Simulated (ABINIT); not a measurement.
Input and output of a self-consistent single point for a (100) slab of LiI (cut from a parent of space group no. 225; 4 atoms in the cell) (ABINIT).

Level of theory: PBE, PAW (JTH v2.0 PBE PAW) (plane waves; ABINIT 10.0.3).

The change in words: vacuum of 30 angstrom (first run: 14 Å). Reference geometry:
```yaml
crystal:
  lattice:
    - [4.27807, 0.00000, 0.00000]
    - [-4.27807, 4.27807, 0.00000]
    - [0.00000, 0.00000, 17.02501]
  atoms:
    - { symbol: I, position: [0.00000, 0.00000, 0.41116] }
    - { symbol: I, position: [0.00000, 0.50000, 0.58884] }
    - { symbol: Li, position: [0.00000, 0.00000, 0.58884] }
    - { symbol: Li, position: [0.00000, 0.50000, 0.41116] }
```

Reference input (self-consistent single point, DFT, PBE, plane waves, PAW (JTH v2.0 PBE PAW)): pseudos = [I.GGA_PBE-JTH.xml, Li.GGA_PBE-JTH.xml]; ecut = 20 Ha; pawecutdg = 40 Ha; occopt = 3; tsmear = 0.05 eV; ngkpt = 4 4 1; nshiftk = 1; shiftk = 0 0 0; potentials = JTH v2.0 PBE PAW; nband = 15; kptopt = 1; nstep = 100. This run's input differs from it in these lines:

```diff
@@ -3,3 +3,3 @@
 pseudos "I.GGA_PBE-JTH.xml, Li.GGA_PBE-JTH.xml"
-acell 8.0843749728 11.4330327298 32.1726118382
+acell 8.0843749728 11.4330327298 62.4082128247
 rprim
@@ -13,6 +13,6 @@
 xred
-         0.0000000000    0.0000000000    0.4111600000
-         0.0000000000    0.5000000000    0.5888400000
-         0.0000000000    0.0000000000    0.5888400000
-         0.0000000000    0.5000000000    0.4111600000
+         0.0000000000    0.0000000000    0.4542010000
+         1.0000000000    0.5000000000    0.5457990000
+         0.0000000000    0.0000000000    0.5457990000
+         1.0000000000    0.5000000000    0.4542010000
 ecut 20
```

Log, with long lists cut:

```
 symlatt: the Bravais lattice is tP (primitive tetragonal)
 symspgr: spgroup= 129  P4/n m m   (=D4h^7)
 symspgr: optical characteristics = uniaxial
 Optical axis (in reduced coordinates, real space ) :   0   0   1
 Perdew, Burke & Ernzerhof
 J. P. Perdew, K. Burke, and M. Ernzerhof, Phys. Rev. Lett. 77, 3865 (1996)
 J. P. Perdew, K. Burke, and M. Ernzerhof, Phys. Rev. Lett. 78, 1396 (1997)
 Perdew, Burke & Ernzerhof
 J. P. Perdew, K. Burke, and M. Ernzerhof, Phys. Rev. Lett. 77, 3865 (1996)
 J. P. Perdew, K. Burke, and M. Ernzerhof, Phys. Rev. Lett. 78, 1396 (1997)

 LMac pawujat is:            0
getng is called for the coarse grid:
 For input ecut=  2.000000E+01 best grid ngfft=      36      48     256
       max ecut=  2.075899E+01
 However, must be changed due to symmetry =>    1365    1820    9709
       with max ecut=  0.298529E+05

 ==== FFT mesh ====
  FFT mesh divisions ........................  1365 1820 9709
  Augmented FFT divisions ...................  1365 1821 9709
  FFT algorithm .............................   312
  FFT cache size ............................    16
 getmpw: optimal value of mpw= 17448
getng is called for the fine grid:
 Using supplied coarse mesh as initial guess.
 For input ecut=  4.000000E+01 best grid ngfft=    1365    1820    9709
       max ecut=  2.985285E+04

--- !BUG
src_file: m_fftcore.F90
src_line: 624
mpi_rank: 0
message: |
    Trouble finding boundary of G sphere for
    kpt=   0.0000   0.0000   0.0000 and ng=-44 -59 -319
    Action : check that kpt liesreasonably within first Brillouin zone;
    else code bug, contact ABINIT group.
...

  Action: contact ABINIT group (please attach the output of `abinit -b`)

 abinit_abort: decision taken to exit. Check above messages for more info
Abort(13) on node 0 (rank 0 in comm 0): application called MPI_Abort(MPI_COMM_WORLD, 13) - process 0

--- !BUG
src_file: m_fftcore.F90
src_line: 624
mpi_rank: 0
message: |
    Trouble finding boundary of G sphere for
    kpt=   0.0000   0.0000   0.0000 and ng=-44 -59 -319
    Action : check that kpt liesreasonably within first Brillouin zone;
    else code bug, contact ABINIT group.
...

  Action: contact ABINIT group (please attach the output of `abinit -b`)
```

The program stopped before any SCF iteration, after it had raised the coarse FFT mesh from 36 × 48 × 256 to 1365 × 1820 × 9709 to suit the symmetry it had found. 

The starting cell has typed, rounded lattice constants, without a prior relaxation at this level. The slab is cut from that crystal, and its faces are unrelaxed. Its lattice was rescaled by up to half a per cent.
